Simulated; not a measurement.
Start from Al2CdS4 (space group I-4, No. 82; a = 5.5213 Å, c = 10.1538 Å).

Structures relaxed with plane-wave PAW DFT at the PBEsol level (unnamed code 420 eV), scalar-relativistic without spin-orbit coupling.

Base:

Simulated powder pattern, Co Kα, λ = 1.79026 Å (kinematic, ideal powder, no thermal factors, no anomalous dispersion; the 10 strongest lines at most, above 2 %, up to 2θ = 90°):

```csv
2θ (°),I/Imax (%),hkl
20.31,17,(002)
21.27,43,(101)
26.51,27,(110)
33.62,100,(112)
36.14,20,(103)
43.32,19,(202)
43.81,23,(121)
54.59,23,(220)
57.25,39,(204)
65.66,26,(132)
```

It is then changed as follows: an isotropic linear strain of +0.75 %, atoms relaxed at fixed cell.

**Question.** Predict the new powder pattern.

**Answer.** 
Simulated powder pattern, Co Kα, λ = 1.79026 Å (kinematic, ideal powder, no thermal factors, no anomalous dispersion; the 10 strongest lines at most, above 2 %, up to 2θ = 90°):

```csv
2θ (°),d (Å),I/Imax (%),hkl
20.16,5.115,17,(002)
21.11,4.887,43,(101)
26.31,3.933,27,(110)
33.37,3.118,100,(112)
35.87,2.907,20,(103)
42.98,2.443,18,(202)
43.47,2.417,23,(121)
54.15,1.967,23,(220)
56.78,1.883,39,(204)
65.11,1.663,26,(132)
```

The indices refer to the base's conventional cell; one index is shown for lines that coincide.

Stability against distortions was not tested.
